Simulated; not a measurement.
Si$_{3}$Ge at 2000 K

System: composition Si3Ge, cell Si48Ge16, brought to this temperature after a much hotter stage, above the melting points of both Si and Ge [in the run: it was liquid; mean temperature 1907 K (target 2000 K); density 3.08 g/cm³; mean pressure -0.5 GPa against a target of 0].

Calculation: PBE (plane waves, PAW).

```yaml
number_of_atoms: 64
time_step: 2.0 fs; target pressure 0 GPa
sampled_time: 6.1 ps (NVE); in preparation the cell's shape was held
plane_wave_cutoff: 420 eV
k-points: one point, (1/4, 1/4, 1/4)
Fermi-Dirac width: 0.172 eV
spin: not polarised; no spin-orbit coupling
```

| Item | Value |
|---|---|
| mean temperature | 1907 ± 7 K |
| mean pressure | -0.52 ± 0.08 GPa |
| volume per atom | 21.2 Å³ |
| density | 3.08 g/cm³ |
| first peak of g(Ge-Ge) | 2.65 Å, height 1.8 |
| first minimum of g(Ge-Ge) | near 3.9 Å |
| first peak of g(Ge-Si) | 2.58 Å, height 1.8 |
| first minimum of g(Ge-Si) | near 3.3 Å |
| first peak of g(Si-Si) | 2.48 Å, height 2.2 |
| first minimum of g(Si-Si) | near 3.4 Å |
| coordination of Ge (bonds up to Ge-Ge 3.86, Ge-Si 3.30 Å) | 7.3 (7-fold 28 %, 8-fold 23 %, 6-fold 19 %) |
| coordination of Si (bonds up to Ge-Si 3.30, Si-Si 3.42 Å) | 7.2 (7-fold 30 %, 8-fold 24 %, 6-fold 20 %) |
| Ge-Si-Si angle | mean 100°, spread 32°, most frequent near 88° |
| Si-Si-Si angle | mean 97°, spread 34°, most frequent near 52° |
| Ge-Si-Ge angle | mean 97°, spread 32°, most frequent near 68° |
| Ge-Ge-Si angle | mean 98°, spread 34°, most frequent near 92° |
| state | all species diffuse (liquid) |
| diffusion coefficient of Ge (no finite-size correction) | 19 × 10⁻⁵ cm²/s (± 6) |
| diffusion coefficient of Si (no finite-size correction) | 23 × 10⁻⁵ cm²/s (± 4) |
| mean frequency of the atoms' velocity spectrum (a liquid, so not phonons alone) | 4.3 THz |

Preparation at the same level, by Langevin dynamics: ease 0.15 ps at 1360 K; melt 0.69 ps at 2720 K, volume free at 4 GPa; cool 0.26 ps from 2720 to 2000 K (2800 K/ps); cool 0.64 ps at 2000 K, volume free; settle 1.63 ps at 2000 K, volume free; hold 0.35 ps at 2000 K. The atoms began on random sites. They moved only 2.9 Å² (mean square) in the hot stage, but diffused much farther afterwards. The cell wasn't fully relaxed to the target pressure: the run's mean is -0.5 GPa. On the run's last frame a denser k-mesh moved the forces by 0.083 eV/Å rms, the static pressure by 0.15 GPa and the free energy by 5 meV/atom, which is about how far such values are converged. Warnings of the run: stress scf threshold loose, symmetry auto disabled.

Averages come from a short run of a small periodic cell.
